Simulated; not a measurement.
## CdF2, response to strain

Start from CdF2 in the fluorite structure (space group Fm-3m, No. 225; a = 5.3840 Å). Axes: x, y, z lie along the cube axes.

Strains are applied to the cell and any free atomic positions relax; under biaxial strain the out-of-plane vector relaxes too.

Calculations: PBEsol (plane waves to 420 eV, PAW, no SOC).

```json
[
 {"biaxial strain, plane normal [001], relaxed out of plane (%)": "0", "out-of-plane strain (%)": "0.00"},
 {"biaxial strain, plane normal [001], relaxed out of plane (%)": "0.5", "out-of-plane strain (%)": "-0.39"},
 {"biaxial strain, plane normal [001], relaxed out of plane (%)": "1", "out-of-plane strain (%)": "-0.76"},
 {"biaxial strain, plane normal [001], relaxed out of plane (%)": "1.5", "out-of-plane strain (%)": "?"},
 {"biaxial strain, plane normal [001], relaxed out of plane (%)": "2", "out-of-plane strain (%)": "-1.46"},
 {"biaxial strain, plane normal [001], relaxed out of plane (%)": "2.5", "out-of-plane strain (%)": "-1.80"},
 {"biaxial strain, plane normal [001], relaxed out of plane (%)": "3", "out-of-plane strain (%)": "-2.12"}
]
```

### Question
Fit ε⊥ = −νε + γε² (strains in %) to the rows shown and predict the withheld row.

### Answer
Least squares on the printed values gives ν = 0.78 (the biaxial Poisson response) and γ = 0.026 (largest residual 0.00 %); this predicts -1.12 %, and the run gives -1.12 %, in agreement.

No phonon test of stability was made.

The program is an electronic-structure code.
